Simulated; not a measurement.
Base system: BN in the wurtzite structure (space group P6_3mc, No. 186; a = 2.5545 Å, c = 4.2246 Å). Axes: x lies along a and z along c of the hexagonal cell.

Calculations: Kohn–Sham DFT with the PBE functional, run with PAW and 420 eV plane waves, without spin-orbit coupling.

One thing is altered: the cell is compressed by 2.40 % along x with no lateral relaxation; the atoms relax in the strained cell.

Problem. Predict the stress tensor and what it implies for the stiffness.

Solution. Stress of the strained cell less that of the base (GPa, compression positive):
```
  23.93    0.00    0.00
   0.00    3.27    0.00
   0.00    0.00    1.41
```

Then −Δσ_ii/ε with ε = -0.0240 gives secant stiffness values (nonlinear terms included at this strain): C11 ≈ 997 GPa, C12 ≈ 136 GPa and C13 ≈ 59 GPa.

As a check, the harmonic strain energy −½ V₀ Δσ:ε is 11 meV/atom; the computed energy rise is 10 meV/atom.

No phonon test of stability was made.
